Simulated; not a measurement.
A periodic model of amorphous Si30N44Zr3:

```
CELL_PARAMETERS angstrom
      9.75318    -0.18220    -0.00097
     -0.18220     9.17970    -0.14746
     -0.00097    -0.14746     9.74593
ATOMIC_POSITIONS crystal
  Si 0.58843 0.91159 0.57279
  Si 0.66718 0.47039 0.27108
  Si 0.38411 0.99667 0.39880
  Si 0.94733 0.66996 0.34996
  Si 0.62602 0.08910 0.86182
  Si 0.97094 0.49687 0.80701
  Si 0.12904 0.27163 0.45650
  Si 0.11788 0.65684 0.08607
  Si 0.53496 0.63763 0.69490
  Si 0.11922 0.54197 0.58246
  Si 0.80705 0.95070 0.35905
  Si 0.55175 0.89735 0.13166
  Si 0.63251 0.20790 0.46449
  Si 0.14881 0.97421 0.95013
  Si 0.41140 0.55930 0.13681
  Si 0.85878 0.90094 0.85615
  Si 0.86837 0.42911 0.03130
  Si 0.69544 0.37063 0.76855
  Si 0.88051 0.23695 0.28098
  Si 0.12427 0.04239 0.26335
  Si 0.84009 0.74679 0.60937
  Si 0.65141 0.63102 0.98763
  Si 0.86310 0.83142 0.10055
  Si 0.84221 0.43585 0.51010
  Si 0.43535 0.92527 0.82612
  Si 0.38812 0.35496 0.57459
  Si 0.25129 0.75271 0.80680
  Si 0.45203 0.37068 0.87600
  Si 0.93494 0.14941 0.96352
  Si 0.16520 0.24952 0.74497
  N  0.14127 0.15041 0.59132
  N  0.72733 0.89194 0.20143
  N  0.96041 0.32300 0.42596
  N  0.46298 0.01186 0.24160
  N  0.94336 0.05994 0.29673
  N  0.09074 0.61660 0.42442
  N  0.51795 0.70828 0.07580
  N  0.77971 0.76037 0.94929
  N  0.45325 0.19990 0.47497
  N  0.25970 0.95077 0.79949
  N  0.24060 0.42004 0.49846
  N  0.20763 0.04187 0.10533
  N  0.08984 0.41558 0.71342
  N  0.16857 0.77318 0.95958
  N  0.19118 0.69922 0.65189
  N  0.72493 0.50808 0.10025
  N  0.70395 0.28052 0.31223
  N  0.49524 0.51251 0.28558
  N  0.59055 0.26456 0.86515
  N  0.25517 0.61670 0.19004
  N  0.79558 0.07541 0.86532
  N  0.59505 0.52643 0.82868
  N  0.80030 0.55016 0.37579
  N  0.84371 0.37864 0.85861
  N  0.42735 0.74002 0.79657
  N  0.20710 0.93800 0.38373
  N  0.89244 0.81965 0.44983
  N  0.09037 0.15777 0.88034
  N  0.44193 0.85156 0.48646
  N  0.39459 0.39620 0.03683
  N  0.69410 0.02965 0.47421
  N  0.34195 0.31106 0.74734
  N  0.98072 0.73132 0.18634
  N  0.19714 0.21392 0.30455
  N  0.71268 0.33217 0.59295
  N  0.90607 0.26817 0.10649
  N  0.93969 0.86312 0.71033
  N  0.52230 0.99188 0.97662
  N  0.96439 0.95819 0.00198
  N  0.01396 0.53245 0.98227
  N  0.46805 0.52538 0.57232
  N  0.66631 0.75601 0.63249
  N  0.89860 0.56963 0.64371
  N  0.54777 0.00997 0.71834
  Zr 0.35492 0.19834 0.16668
  Zr 0.32895 0.63188 0.41161
  Zr 0.12075 0.91610 0.58192
```

Methods: PBE, scalar-relativistic without spin-orbit coupling; r2SCAN, scalar-relativistic without spin-orbit coupling; HSE06, scalar-relativistic without spin-orbit coupling. Neutral PBE cell, which sets geometry, pressure and energy: sampling: a 2×2×2 Γ-centred mesh; Fermi-Dirac width 0.02 eV; no spin polarisation. Exact exchange is cut at the faces of this 9 Å cell, which leaves hybrid gaps a finite-size error.

The cell was made by melting and quenching with the CHGNet potential and then relaxed with DFT. N atoms were pushed apart during the dynamics, to hinder bonds among them. The hot cell started wider than the set density and was brought back towards it in steps. It is the lowest in DFT energy of 2 quenches. It is a model cell: composition and starting density were chosen by hand, and all elements were melted together. No dispersion term was used. The simulated quench is rapid and tends to freeze in more defects than a deposited or slowly cooled glass has. Values belong to this one cell and scatter from quench to quench. Volume and shape were free in the relaxation.

Give the pressure and the spacing of the highest filled and lowest empty levels.


```json
{
  "Pressure on a 2×2×2 Γ-centred mesh": "0.08 GPa",
  "Largest force and stress component on that mesh (the relaxation ran on the zone centre alone)": "0.11 eV/Å and 0.2 GPa",
  "Gap between localised states on a 2×2×2 Γ-centred mesh (PBE)": "2.32 eV",
  "Gap between localised states at the zone centre (PBE)": "2.41 eV",
  "Gap between localised states at the zone centre (r2SCAN)": "2.76 eV",
  "Gap between localised states at the zone centre (HSE06)": "3.68 eV",
  "Distance between the nearest levels spread over more than a fifth of the atoms or a third of the atoms of their main element (six at least) (PBE, zone centre)": "2.93 eV"
}
```

At PBE and the zone centre, how localised are the states just below and above the Fermi level (participation number: the atoms over which a state spreads)?

The highest filled state is spread over 6.5 atoms' worth, largest on N36, with weights by element (charge in smoothed Voronoi cells) N 0.89, Si 0.10, Zr 0.02. The lowest empty state is spread over 3.2 atoms' worth, largest on Zr75, with weights by element (charge in smoothed Voronoi cells) Zr 0.57, N 0.30, Si 0.13.

At PBE the levels at both edges of the gap are localised (band-tail or defect states), and the nearest spread-out levels lie 2.9 eV apart at the zone centre.

Neighbours within Si-Si 2.60 Å, Si-N 2.32 Å, Si-Zr 2.93 Å, N-N 1.70 Å, N-Zr 2.71 Å, Zr-Zr 3.41 Å count as bonded. Two cations that share two anions don't count as bonded, nor two that share one unless they lie closer than Si-Si 2.38 Å, Si-Zr 2.85 Å, Zr-Zr 3.32 Å.

Added carriers, by PBE, scalar-relativistic without spin-orbit coupling run with an electronic-structure code on the zone centre alone. Charged cells keep the cell fixed and stand in a uniform background, with no image correction, at a width of 0.01 eV; where the count is odd the moment is locked at 1 μB, unless the neutral cell bore moments. Each starts from the undistorted neutral geometry alone. PBE's self-interaction favours spread-out carriers, so it can miss traps that a hybrid finds.

What happens at PBE when the cell takes an extra electron and the atoms relax?

Relaxation lowers the charged cell by 0.64 eV. The largest moves are Si28 0.71 Å, N52 0.35 Å, N62 0.17 Å, Si30 0.13 Å. The level that holds the added charge spreads over 7.3 atoms' worth, most on Si28 (weight 0.28): a partly localised carrier. Bonds broken: Si28-N52. Made neutral again at that geometry, the cell lies +1.44 eV from the neutral start (a closed shell was imposed there, with levels 0.43 eV apart, so this is an upper bound).

What happens at PBE when the cell takes a hole and the atoms relax?

Relaxation lowers the charged cell by 0.17 eV. The largest moves are Zr77 0.14 Å, N45 0.12 Å, Zr76 0.09 Å, N43 0.08 Å. The level that was emptied spreads over 3.8 atoms' worth, most on N36 (weight 0.49): a localised (trapped) carrier, which neighbours of that atom can share. No bond crosses its cut-off with a change of over 0.15 Å (metal-metal contacts aside). Made neutral again at that geometry, the cell lies +0.40 eV from the neutral start.
